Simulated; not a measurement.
The starting structures come from a database of crystals and need not be the phases stable at ambient conditions.

Data:

```yaml
crystal:
  lattice:
    - [3.30779, 0.00000, 0.00000]
    - [-1.65390, 2.86463, 0.00000]
    - [0.00000, 0.00000, 4.98288]
  atoms:
    - { symbol: Mg, position: [0.33333, 0.66667, 0.00216] }
    - { symbol: Mg, position: [0.66667, 0.33333, 0.50216] }
    - { symbol: O, position: [0.33333, 0.66667, 0.40244] }
    - { symbol: O, position: [0.66667, 0.33333, 0.90244] }
```

Space group of this cell: P6_3mc, wurtzite. The cell is taken as given; by r2SCAN its mean pressure is -0.6 GPa.

Calculation: r2SCAN (plane waves, PAW).

The current runs along the normal of the first two printed vectors; no spin-orbit coupling. Scaled by the factor s: the length along the current (ions clamped). Meshes 12×12×6 and 12×12 across the current in all rows.

| s | mean pressure (GPa) | band gap (eV) |
|---|---|---|
| 0.97 | 3.2 | 4.27 |
| 1.00 | -0.6 | 4.14 |
| 1.03 | -3.5 | ? |

Question: Take the slope of the band gap against ln s from the two given rows, extrapolate to s = 1.03, and say what the run there gives.

Answer: Slope = (4.27 − 4.14) / ln 0.97 = -4.27 eV. The line gives 4.14 + (-4.27) × ln 1.03 = 4.01 eV. The run gives 4.02 eV, which is on the line within the rounding of the table's gaps.
